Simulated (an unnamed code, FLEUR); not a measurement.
A FLEUR input for a self-consistent single point of VH (Fm-3m, 2 atoms in the cell) (DFT, LDA (Perdew-Zunger), all-electron FLAPW (FLEUR), scalar-relativistic valence):

Input of the input generator:

```
VH FLAPW
&input film=f /
0.0000000000 3.7109591259 3.7109591259
3.7109591259 0.0000000000 3.7109591259
3.7109591259 3.7109591259 0.0000000000
1.0
1.0 1.0 1.0

2
23 0.0000000000 0.0000000000 0.0000000000
1 0.5000000000 0.5000000000 0.5000000000

&comp jspins=1 /
&exco xctyp='pz' /
&kpt div1=14 div2=14 div3=14 gamma=t /
&end /
```

```xml
<?xml version="1.0" encoding="UTF-8" standalone="no"?>
<fleurInput fleurInputVersion="0.39">
   <comment>
      VH FLAPW                                                                                            
   </comment>
   <calculationSetup>
      <cutoffs Kmax="4.0" Gmax="20.0" GmaxXC="20.0" numbands="0"/>
      <scfLoop itmax="100" minDistance="0.00001" maxIterBroyd="15" imix="Anderson" alpha="0.05" precondParam="0.0" spinf="2.0"/>
      <coreElectrons ctail="T" frcor="F" kcrel="0" coretail_lmax="0"/>
      <xcFunctional name="pz" relativisticCorrections="F"/>
      <magnetism jspins="1"/>
      <soc l_soc="F" theta="0.0" phi="0.0" spav="F"/>
      <expertModes spex="0" secvar="F"/>
      <geometryOptimization l_f="T" forcealpha="1.0" forcemix="BFGS" epsdisp="0.00001" epsforce="0.00001"/>
      <ldaU l_linMix="F" mixParam="0.05" spinf="1.0"/>
   </calculationSetup>
   <cell>
      <bzIntegration valenceElectrons="14.0" mode="gauss" fermiSmearingEnergy="0.00367493">
         <kPointListSelection listName="default-1"/>
         <!-- k-points included here -->
         <xi:include xmlns:xi="http://www.w3.org/2001/XInclude" href="kpts.xml"> </xi:include>
      </bzIntegration>
      <!-- symmetry operations included here -->
      <xi:include xmlns:xi="http://www.w3.org/2001/XInclude" href="sym.xml"> </xi:include>
      <bulkLattice scale="1.0">
         <bravaisMatrix>
            <row-1>    0.0000000000000000     3.7109591259000001     3.7109591259000001</row-1>
            <row-2>    3.7109591259000001     0.0000000000000000     3.7109591259000001</row-2>
            <row-3>    3.7109591259000001     3.7109591259000001     0.0000000000000000</row-3>
         </bravaisMatrix>
      </bulkLattice>
   </cell>
   <atomSpecies>
      <species name="Vanadium (V)" element="V" atomicNumber="23">
         <mtSphere radius="2.16" gridPoints="715" logIncrement="0.017"/>
         <atomicCutoffs lmax="6" lnonsphr="4"/>
         <electronConfig flipSpins="F">
            <coreConfig>(1s1/2) (2s1/2) (2p1/2) (2p3/2)</coreConfig>
            <valenceConfig>(3s1/2) (3p1/2) (3p3/2) (4s1/2) (3d3/2) (3d5/2)</valenceConfig>
            <stateOccupation state="(3d3/2)" spinUp="0.6" spinDown="0.6"/>
            <stateOccupation state="(3d5/2)" spinUp="0.9" spinDown="0.9"/>
         </electronConfig>
         <energyParameters s="4" p="4" d="3" f="4"/>
         <lo type="SCLO" l="0" n="3" eDeriv="0"/>
         <lo type="SCLO" l="1" n="3" eDeriv="0"/>
         <lo type="SCLO" l="1" n="3" eDeriv="1"/>
         <lo type="SCLO" l="2" n="3" eDeriv="2"/>
         <lo type="SCLO" l="3" n="4" eDeriv="2"/>
      </species>
      <species name="Hydrogen (H)" element="H" atomicNumber="1">
         <mtSphere radius="1.27" gridPoints="421" logIncrement="0.02"/>
         <atomicCutoffs lmax="4" lnonsphr="3"/>
         <electronConfig flipSpins="F">
            <coreConfig></coreConfig>
            <valenceConfig>(1s1/2)</valenceConfig>
            <stateOccupation state="(1s1/2)" spinUp="0.5" spinDown="0.5"/>
         </electronConfig>
         <energyParameters s="1" p="2" d="3" f="4"/>
         <lo type="SCLO" l="0" n="1" eDeriv="2"/>
         <lo type="SCLO" l="1" n="2" eDeriv="2"/>
      </species>
   </atomSpecies>
   <atomGroups>
      <atomGroup species="Vanadium (V)">
         <relPos label="                   1">.0000000000 .0000000000 .0000000000</relPos>
         <force calculate="T" relaxXYZ="TTT"/>
      </atomGroup>
      <atomGroup species="Hydrogen (H)">
         <relPos label="                   2">1.000/2.000 1.000/2.000 1.000/2.000</relPos>
         <force calculate="T" relaxXYZ="TTT"/>
      </atomGroup>
   </atomGroups>
   <output dos="F" band="F" slice="F">
      <checks vchk="F" cdinf="F"/>
      <bandDOS minEnergy="-.5*Htr" maxEnergy="0.5*Htr" sigma="0.015" storeEVData="T"/>
      <vacuumDOS vacdos="F" integ="F" star="F" nstars="0" locx1="0.0" locy1="0.0" locx2="0.0" locy2="0.0" nstm="0" tworkf="0.0"/>
      <unfoldingBand unfoldBand="F" supercellX="1" supercellY="1" supercellZ="1"/>
      <plotting iplot="0" polar="F">
         <plot TwoD="T" vec1="  1.0  0.0  0.0" vec2="  0.0  1.0  0.0" vec3="  0.0  0.0  1.0" zero="  0.0  0.0  0.0" file="plot"/>
      </plotting>
      <chargeDensitySlicing numkpt="0" minEigenval="0.0" maxEigenval="0.0" nnne="0" pallst="F"/>
      <specialOutput eonly="F"/>
      <magneticCircularDichroism mcd="F" energyLo="-10.0" energyUp="0.0"/>
   </output>
  <!-- We include the file relax.xml here to enable relaxations (see documentation) -->
  <xi:include xmlns:xi="http://www.w3.org/2001/XInclude" href="relax.xml"> <xi:fallback/> </xi:include>
</fleurInput>
```

Q: Write the same calculation as an input for the unnamed code.

A: One input that does it (others would too):

Unnamed-code input:
```yaml
crystal:
  lattice:
    - [0.000000, 1.963755, 1.963755]
    - [1.963755, 0.000000, 1.963755]
    - [1.963755, 1.963755, 0.000000]
  atoms:
    - { symbol: V, position_ang: [0.000000, 0.000000, 0.000000] }
    - { symbol: H, position_ang: [1.963755, 1.963755, 1.963755] }
kpoints:
  mp_grid: { grid: [14, 14, 14] }
hamiltonian:
  xc: lda
  pseudopotentials: { paw: { folder: ./paw }, kind: paw }
scf:
  occupations: { method: gaussian, width: 0.1 }
output:
  forces: true
  eigenvalues: true
  stress: true
```

Basis, cutoffs, solver keys and any potentials are the target program's own. This input uses DFT, LDA (PW92), plane waves, PAW files made with PBE. LDA parametrisations can differ slightly between programs.

The starting cell comes from a database of computed structures (which also holds hypothetical and non-ambient phases and stackings), without a prior relaxation at this level.
